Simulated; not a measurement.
Starting structure for a constructed model of the (0001) surface of hcp Os, a layer of Ag in place of the second plane (bottom of the slab: a bare face, its two planes held).

```yaml
crystal:
  lattice:
    - [2.75423, 0.00000, 0.00000]
    - [-1.37712, 2.38523, 0.00000]
    - [0.00000, 0.00000, 27.00000]
  atoms:
    - { symbol: Os, position: [0.66667, 0.33333, 0.29855] }
    - { symbol: Os, position: [0.33333, 0.66667, 0.37904] }
    - { symbol: Os, position: [0.66667, 0.33333, 0.45953] }
    - { symbol: Os, position: [0.33333, 0.66667, 0.54002] }
    - { symbol: Ag, position: [0.66667, 0.33333, 0.62074] }
    - { symbol: Os, position: [0.33333, 0.66667, 0.70145] }
```

The numbers are results of PBE (plane waves to 420 eV, PAW), not measurements.

Model: 6-atom slab, 10.9 Å thick at the start, 16x16x1 mesh, Fermi-Dirac 0.1 eV, dipole correction, 2 atoms held, the rest relaxed; held to the start's symmetry, so lower structures may exist; no spin, no spin-orbit, no U. Held atoms (counted from 1): 1, 2.

### Question
Which atoms move most when this structure relaxes, how far, and what energy is gained?

### Answer
the energy falls by 0.42 eV. It is one candidate, not shown to be the stable structure of the face. Moves over a fifth of the largest (Å, atoms counted from 1):

| atom | Δx | Δy | Δz |
|---|---|---|---|
| Os6 | 0.00 | 0.00 | 0.44 |
| Ag5 | 0.00 | 0.00 | 0.22 |

Path of the relaxation:

```tsv
step	E − E_final (eV)	largest force component (eV/Å)
1	0.419	2.513
2	0.086	1.023
3	0.002	0.140
4	0.000	0.010
5	0.000	0.010
```
